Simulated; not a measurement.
Consider interstitial Cu in CaS (Fm-3m), charge state +1. Level of theory: PBE, PAW (plane waves to 420 eV).

Cell of 64 host sites held at the relaxed PBE lattice; the Γ point alone; Fermi-Dirac width 0.01 eV, spin-restricted; finite-size errors left in. Static, classical nuclei. The charge state is imposed; whether it is stable for some Fermi level was not computed. Sites that were not tried may lie lower.

Barriers: single points on a 2×2×2 k-point mesh shifted by half a step at the bands' geometries.

Relaxed starting cell (atoms counted from 1):

```yaml
crystal:
  lattice:
    - [11.42359, 0.00000, 0.00000]
    - [0.00000, 11.42359, 0.00000]
    - [0.00000, 0.00000, 11.42359]
  atoms:
    - { symbol: Ca, position: [0.98614, 0.98619, 0.98685] }
    - { symbol: Ca, position: [0.00056, 0.00061, 0.49974] }
    - { symbol: Ca, position: [0.00057, 0.49912, 0.00126] }
    - { symbol: Ca, position: [0.99957, 0.50223, 0.50288] }
    - { symbol: Ca, position: [0.49907, 0.00063, 0.00127] }
    - { symbol: Ca, position: [0.50218, 0.99963, 0.50287] }
    - { symbol: Ca, position: [0.50220, 0.50224, 0.00029] }
    - { symbol: Ca, position: [0.50011, 0.50015, 0.50081] }
    - { symbol: S, position: [0.24437, 0.00577, 0.00639] }
    - { symbol: S, position: [0.25076, 0.99932, 0.50463] }
    - { symbol: S, position: [0.25078, 0.50399, 0.99998] }
    - { symbol: S, position: [0.24964, 0.49866, 0.49930] }
    - { symbol: S, position: [0.74612, 0.99935, 0.99998] }
    - { symbol: S, position: [0.75142, 0.00044, 0.49934] }
    - { symbol: S, position: [0.75143, 0.49869, 0.00109] }
    - { symbol: S, position: [0.75010, 0.50000, 0.50064] }
    - { symbol: Ca, position: [0.98618, 0.26399, 0.26461] }
    - { symbol: Ca, position: [0.00056, 0.24951, 0.75168] }
    - { symbol: Ca, position: [0.00057, 0.75105, 0.25016] }
    - { symbol: Ca, position: [0.99956, 0.74790, 0.74853] }
    - { symbol: Ca, position: [0.49907, 0.24953, 0.25017] }
    - { symbol: Ca, position: [0.50219, 0.25049, 0.74854] }
    - { symbol: Ca, position: [0.50219, 0.74791, 0.25114] }
    - { symbol: Ca, position: [0.50011, 0.74997, 0.75059] }
    - { symbol: S, position: [0.24436, 0.24439, 0.24505] }
    - { symbol: S, position: [0.25076, 0.25080, 0.74677] }
    - { symbol: S, position: [0.25077, 0.74615, 0.25145] }
    - { symbol: S, position: [0.24963, 0.75145, 0.75209] }
    - { symbol: S, position: [0.74613, 0.25082, 0.25146] }
    - { symbol: S, position: [0.75142, 0.24971, 0.75213] }
    - { symbol: S, position: [0.75143, 0.75150, 0.25034] }
    - { symbol: S, position: [0.75009, 0.75015, 0.75080] }
    - { symbol: Ca, position: [0.26393, 0.98617, 0.26458] }
    - { symbol: Ca, position: [0.24946, 0.00060, 0.75167] }
    - { symbol: Ca, position: [0.24948, 0.49910, 0.25015] }
    - { symbol: Ca, position: [0.25044, 0.50222, 0.74853] }
    - { symbol: Ca, position: [0.75101, 0.00065, 0.25018] }
    - { symbol: Ca, position: [0.74785, 0.99965, 0.74856] }
    - { symbol: Ca, position: [0.74786, 0.50225, 0.25116] }
    - { symbol: Ca, position: [0.74989, 0.50017, 0.75061] }
    - { symbol: S, position: [0.00575, 0.00579, 0.24502] }
    - { symbol: S, position: [0.99928, 0.99933, 0.74681] }
    - { symbol: S, position: [0.99930, 0.50400, 0.25146] }
    - { symbol: S, position: [0.00037, 0.49867, 0.75211] }
    - { symbol: S, position: [0.50395, 0.99934, 0.25146] }
    - { symbol: S, position: [0.49862, 0.00042, 0.75211] }
    - { symbol: S, position: [0.49865, 0.49869, 0.25036] }
    - { symbol: S, position: [0.49993, 0.49999, 0.75079] }
    - { symbol: Ca, position: [0.26394, 0.26397, 0.98676] }
    - { symbol: Ca, position: [0.24946, 0.24950, 0.49974] }
    - { symbol: Ca, position: [0.24947, 0.75103, 0.00123] }
    - { symbol: Ca, position: [0.25044, 0.74790, 0.50286] }
    - { symbol: Ca, position: [0.75101, 0.24954, 0.00127] }
    - { symbol: Ca, position: [0.74786, 0.25050, 0.50288] }
    - { symbol: Ca, position: [0.74784, 0.74793, 0.00028] }
    - { symbol: Ca, position: [0.74989, 0.74997, 0.50082] }
    - { symbol: S, position: [0.00575, 0.24440, 0.00642] }
    - { symbol: S, position: [0.99928, 0.25080, 0.50464] }
    - { symbol: S, position: [0.99929, 0.74617, 0.99997] }
    - { symbol: S, position: [0.00036, 0.75147, 0.49931] }
    - { symbol: S, position: [0.50395, 0.25082, 0.99999] }
    - { symbol: S, position: [0.49864, 0.24970, 0.49933] }
    - { symbol: S, position: [0.49862, 0.75147, 0.00106] }
    - { symbol: S, position: [0.49994, 0.75014, 0.50063] }
    - { symbol: Cu, position: [0.12507, 0.12511, 0.12568] }
```
Cell charge +1.

End state 1 differs by these moves (Å; atoms that move under 0.08 Å are left out):

```csv
atom,element,Δx,Δy,Δz
1,Ca,0.17,0.17,0.16
5,Ca,0.17,-0.16,-0.16
9,S,0.13,0.00,0.00
13,S,0.09,0.00,0.00
17,Ca,0.17,-0.17,-0.16
21,Ca,0.17,0.16,0.17
25,S,0.13,0.00,0.00
29,S,0.09,0.00,0.00
33,Ca,-0.32,0.00,0.00
41,S,-0.11,-0.07,0.07
45,S,-0.11,0.07,-0.07
49,Ca,-0.32,0.00,0.00
57,S,-0.11,0.07,-0.07
61,S,-0.11,-0.07,0.07
65,Cu,2.85,0.00,0.00
```

**Question.** Estimate the forward and backward barriers to end state 1 that PBE, PAW returns for this input.

**Answer.** forward 0.94 eV, backward 0.94 eV; at the saddle point atom 65 has neighbours 2 Ca at 2.57; 2 S at 2.11 Å. The program found a first-order saddle point.
